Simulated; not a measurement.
Base system: KNbO3 (space group P4mm, No. 99).

```
KNbO3
1.0
    3.99268     0.00000     0.00000
    0.00000     3.99268     0.00000
    0.00000     0.00000     4.22274
Nb K O
1 1 3
Direct
  0.50000   0.50000   0.45861
  0.00000   0.00000   0.94096
  0.50000   0.50000   0.89285
  0.50000   0.00000   0.40679
  0.00000   0.50000   0.40679
```

Calculations: PBE, without spin-orbit coupling.

Before the change:

The pressure is 0.00 GPa.

One thing is altered: every lattice vector is shortened by 1.72 %; the atoms relax in the strained cell.

Problem. How does this affect the pressure?

Solution. The pressure (mean of the normal stresses, compression positive) goes from zero to 7.58 GPa.

Problem. Predict the new largest internal atomic displacement.

Solution. The largest internal atomic displacement comes out as 0.036 Å.

Problem. Estimate the effect on the energy relative to the base.

Solution. The energy increases by 15 meV/atom.

Stability against distortions was not tested. This is not the structure that KNbO3 has at room temperature and ambient pressure.
